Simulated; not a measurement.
**InSb: uniaxial strain ε_xx = +0.17 %**

Take InSb in the zinc blende structure (space group F-43m, No. 216; a = 6.5559 Å) as the base. Axes: x, y, z lie along the cube axes.

One thing is altered: the cell is stretched by 0.17 % along x with no lateral relaxation; the atoms relax in the strained cell.

The values are results of r2SCAN, no spin-orbit coupling, not measurements. Γ-centred 12×12×12 mesh, Fermi–Dirac width 0.05 eV.

- Space group: I-4m2 (No. 119) (base F-43m (No. 216))
- Shortest interatomic distance: 2.840 Å (base 2.839 Å)
- Energy relative to the base (free energy F): 0.0 meV/atom
- Pressure (mean of the normal stresses, compression positive): -0.07 GPa (base 0.01 GPa)
- Band gap: zero (base zero)
- Valley order (the lowest conduction-band minima on the path, energy above the VBM, named in the base's zone): Γ 0.01 eV; L along [1-11] 0.77 eV; a point along [001], about 0.8 Å⁻¹ from Γ 1.47 eV; a point along [100], about 0.8 Å⁻¹ from Γ 1.48 eV (base Γ 0.02 eV; L along ⟨111⟩ 0.77 eV; a point along ⟨100⟩, about 0.8 Å⁻¹ from Γ 1.48 eV)
- Stress (xx, yy, zz, yz, xz, xy; compression positive): (-0.10, -0.05, -0.05, 0.00, 0.00, 0.00) GPa (rough)

Final structure:

```xyz
2
Lattice="0.0000 3.2780 3.2780 3.2835 0.0000 3.2780 3.2835 3.2780 0.0000" Properties=species:S:1:pos:R:3 pbc="T T T"
Sb     4.9253     4.9169     4.9169
In     0.0000     0.0000     0.0000
```

With so small a gap, stresses and strain energies this small can depend on the k-mesh and smearing. Spin-orbit coupling, missing from the scalar runs, can matter with Sb. Stability against distortions was not tested. The final runs are not spin-polarised. Gaps under 0.05 eV, about the width of the smearing, are given as zero. The zero or small gap of InSb can change with the level of theory.
